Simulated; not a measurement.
# What Se interstitial (started 2.68 Å from the nearest host atom), symmetric start does to PbSe

The reference is an 8-atom supercell of PbSe in the rock salt structure (space group Fm-3m, No. 225; a = 6.178 Å) at its relaxed geometry.

Perturbation: a neutral Se interstitial (started 2.68 Å from the nearest host atom), symmetric start, atoms relaxed at fixed cell.

The values are results of r2SCAN, no spin-orbit coupling, earlier PAW set, not measurements. Γ-centred 4×4×4 mesh, Fermi–Dirac width 0.01 eV.

The largest displacement of a host atom from its site in the perfect cell comes out as 0.24 Å and the final site of the added atom is 4 Se at 2.82 Å and 4 Pb at 2.91 Å (cubic).

PbSe itself is non-magnetic. In so small a cell the defect repeats every few ångströms: this is an ordered compound, not a dilute defect. The defect started on the symmetric site and kept its symmetry, so it may sit on a saddle. Seeded moments were not kept for Se interstitial (started 2.68 Å from the nearest host atom). The defect cell is spin-polarised and ends with 0.3 μB, a fractional moment that hangs on the mesh and smearing.
